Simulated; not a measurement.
## Carrier properties of BeTe under load (space group Imm2)

Data:

```yaml
crystal:
  lattice:
    - [-0.01346, 2.78982, 2.81239]
    - [2.78982, -0.01346, 2.81239]
    - [2.77636, 2.77636, 0.00000]
  atoms:
    - { symbol: Be, position: [0.00063, 0.00063, 0.99937] }
    - { symbol: Te, position: [0.74937, 0.74937, 0.75063] }
```

Level of theory: PBEsol with spin-orbit coupling, rigid bands (plane waves, PAW). Condition of this run: uniaxial stress along [110] of 1 GPa (compression positive) (the target of the relaxation). Cell: cell and atoms relaxed with PBEsol, then loaded as said.

```yaml
band_gap: 1.48 eV
electron conductivity mass (300 K, dilute): 0.43 (x), 0.43 (y), 0.28 (z) mₑ
hole conductivity mass (300 K, dilute): 0.35 (x), 0.35 (y), 0.41 (z) mₑ
effective density of states N_c (300 K): 1.7e19 cm⁻³
effective density of states N_v (300 K): 6.1e18 cm⁻³
density_of_states_mass_electrons: 0.77 mₑ
density_of_states_mass_holes: 0.39 mₑ
Seebeck coefficient, n-type 1e19 cm⁻³, 300 K: -276 μV/K
best n-type power factor at 300 K for τ = 10 fs (best axis; densities from 1e16 to 1e21 cm⁻³ tried, whether or not they can be reached): 9.9 μW/(cm·K²) at 1e20 cm⁻³
Seebeck coefficient, p-type 1e19 cm⁻³, 300 K: 223 μV/K
best p-type power factor at 300 K for τ = 10 fs (best axis; densities from 1e16 to 1e21 cm⁻³ tried, whether or not they can be reached): 5.2 μW/(cm·K²) at 1e20 cm⁻³
```

The masses along x, y and z (the cubic axes) come from the diagonal of the conductivity tensor. Under this stress the principal axes in the xy plane are [110] and [1-10], and holes conduct markedly better along [110] than along [1-10], which the equal x and y values hide.

Rigid bands; masses and Seebeck coefficients take one relaxation time τ for all states and one kind of carrier; polarons and phonon drag are left out.
